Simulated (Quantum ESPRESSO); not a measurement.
Worked example: self-consistent single point of SnS₂ (P-3m1, 3 atoms in the cell) in Quantum ESPRESSO.

Method: PBE, PSlibrary PAW (PBE) pseudopotentials (plane waves; Quantum ESPRESSO).

The change in words: lattice scaled by 0.98. Reference geometry:
```yaml
crystal:
  lattice:
    - [3.68607, 0.00000, 0.00000]
    - [-1.84303, 3.19223, 0.00000]
    - [0.00000, 0.00000, 6.24876]
  atoms:
    - { symbol: Sn, position: [0.00000, 0.00000, 0.00000] }
    - { symbol: S, position: [0.33333, 0.66667, 0.23465] }
    - { symbol: S, position: [0.66667, 0.33333, 0.76535] }
```

Reference input (self-consistent single point, DFT, PBE, plane waves, PSlibrary PAW (PBE) pseudopotentials): ecutwfc = 55 Ry; ecutrho = 330 Ry; occupations = smearing; smearing = fermi-dirac; degauss = 0.0036749 Ry; potentials = {Sn: Sn.pbe-dn-kjpaw_psl.1.0.0.UPF, S: S.pbe-n-kjpaw_psl.1.0.0.UPF}; K_POINTS = automatic 7 7 4 0 0 0; conv_thr = 1e-09 Ry. This run's input differs from it in these lines:

```diff
@@ -24,9 +24,9 @@
 CELL_PARAMETERS angstrom
-   3.68606827     0.00000000     0.00000000
-  -1.84303414     3.19222876     0.00000000
-   0.00000000     0.00000000     6.24876200
+   3.61234684     0.00000000     0.00000000
+  -1.80617342     3.12838414     0.00000000
+   0.00000000     0.00000000     6.12378700
 ATOMIC_POSITIONS angstrom
 Sn    0.00000000    0.00000000    0.00000000
-S     0.00000000    2.12815251    1.46627200
-S     1.84303414    1.06407626    4.78249000
+S     0.00000000    2.08558942    1.43694662
+S     1.80617342    1.04279471    4.68684038
 K_POINTS automatic
```

Log, with long lists cut:

```
     Self-consistent Calculation

     iteration #  1     ecut=    55.00 Ry     beta= 0.70

     Threshold (ethr) on eigenvalues was too large:
     Diagonalizing with lowered threshold

     total energy              =    -574.66103864 Ry
     estimated scf accuracy    <       0.13448135 Ry

     iteration #  2     ecut=    55.00 Ry     beta= 0.70

     total energy              =    -574.68623213 Ry
     estimated scf accuracy    <       0.09382789 Ry

     iteration #  3     ecut=    55.00 Ry     beta= 0.70

     total energy              =    -574.70912883 Ry
     estimated scf accuracy    <       0.00556223 Ry

   [... 5 blocks of this kind left out ...]

     iteration #  9     ecut=    55.00 Ry     beta= 0.70

     total energy              =    -574.71039695 Ry
     estimated scf accuracy    <          1.4E-09 Ry

     iteration # 10     ecut=    55.00 Ry     beta= 0.70
     End of self-consistent calculation

     the Fermi energy is     7.0457 ev

!    total energy              =    -574.71039695 Ry
     estimated scf accuracy    <          1.9E-11 Ry
     smearing contrib. (-TS)   =      -0.00000000 Ry
     internal energy E=F+TS    =    -574.71039695 Ry

     convergence has been achieved in  10 iterations

     Forces acting on atoms (cartesian axes, Ry/au):

     atom    1 type  1   force =     0.00000000   -0.00000000    0.00000000
     atom    2 type  2   force =     0.00000000    0.00000000    0.03254146
     atom    3 type  2   force =     0.00000000    0.00000000   -0.03254146

     Total force =     0.046021     Total SCF correction =     0.000009

          total   stress  (Ry/bohr**3)                   (kbar)     P=       63.15
   0.00044024   0.00000000   0.00000000           64.76        0.00        0.00
   0.00000000   0.00044024  -0.00000000            0.00       64.76       -0.00
   0.00000000  -0.00000000   0.00040743            0.00       -0.00       59.94

   JOB DONE.
```

The run converged in 10 iterations. Against the reference run the free energy goes up by 37.8 meV/atom, the pressure goes from 1.09 to 6.32 GPa, the largest force goes from 0.184 to 0.837 eV/Å and the gap on the mesh goes from 1.613 to 1.741 eV.

The starting cell comes from a database of computed structures (which also holds hypothetical and non-ambient phases and stackings), without a prior relaxation at this level. Its lattice was rescaled by a random factor within 2.5 % of one. For this run, on top of that: lattice scaled by 0.98. With a pressure of about 6 GPa the cell is away from its equilibrium volume at this level.
